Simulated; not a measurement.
# AlAs, alloy series

The reference is AlAs in the zinc blende structure (space group F-43m, No. 216; a = 5.674 Å).

The other end (x = 1) is AlGa in the zinc blende structure (space group F-43m, No. 216; a hypothetical phase, not in the database extracts checked): 24.83 Å³/atom, gap zero; this end may not be an ambient phase.

Ga replaces a fraction x of As; each row is one arrangement (x, atoms in the cell, starting space group or random), fully relaxed.

The values are results of PBEsol (PAW, spin-orbit coupling left out), earlier PAW set, not measurements.

Notes on the quantities. deviation of the volume from the linear: Vegard-type) interpolation; mixing energy: to 0.01 eV only: unlike meshes or grids; against an end that may be hypothetical.

```json
[
 {"case": "base", "shortest interatomic distance": "2.457 Å", "deviation of the volume from the linear": "–", "mixing energy": "–"},
 {"case": "x(Ga) = 0.333, 6 atoms, P3m1", "shortest interatomic distance": "2.429 Å", "deviation of the volume from the linear": "-0.2 %", "mixing energy": "0.00 eV/atom"},
 {"case": "x(Ga) = 0.5, 8 atoms, R3m", "shortest interatomic distance": "2.401 Å", "deviation of the volume from the linear": "-2.0 %", "mixing energy": "-0.03 eV/atom"},
 {"case": "x(Ga) = 0.667, 6 atoms, P3m1", "shortest interatomic distance": "2.390 Å", "deviation of the volume from the linear": "-6.5 %", "mixing energy": "-0.07 eV/atom"}
]
```

Each cell is one ordered arrangement of few atoms, which overstates ordering effects compared with a random alloy. No phonon test of stability was made. The final runs are not spin-polarised. Under x(Ga) = 0.5, 8 atoms, R3m and x(Ga) = 0.667, 6 atoms, P3m1 the cell changed shape so far that it is another structure.
